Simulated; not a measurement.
# Fe4N, pressure series

Start from Fe4N (space group Pm-3m, No. 221; a = 3.7856 Å; ferromagnetic; a cell from a computed database, its experimental status unchecked).

Cell and atoms are relaxed at each pressure.

Calculations: PBE (PAW; 420 eV plane waves; scalar-relativistic without spin-orbit coupling).

```tsv
change	largest site moment	volume per atom
base	2.99 μB	10.85 Å³
pressure −2 GPa	2.99 μB	10.97 Å³
pressure −1 GPa	2.99 μB	?
pressure 0.3 GPa	2.99 μB	10.83 Å³
pressure 0.7 GPa	2.98 μB	10.81 Å³
pressure 1.5 GPa	2.98 μB	10.77 Å³
pressure 3 GPa	2.98 μB	10.68 Å³
pressure 5 GPa	2.97 μB	10.57 Å³
pressure 7.5 GPa	2.96 μB	?
pressure 10 GPa	2.96 μB	10.13 Å³
```

**Question.** What belongs in the blanks?

**Answer.** 
- pressure −1 GPa, volume per atom: 10.91 Å³
- pressure 7.5 GPa, volume per atom: 10.38 Å³

The magnetic state is the one reached from the starting moments; the real material's order can differ, and small cells can't hold many antiferromagnetic ones. Load acts through the strain it causes; cell and atoms are relaxed under it. No phonon test of stability was made. Competing high-pressure phases were not computed.
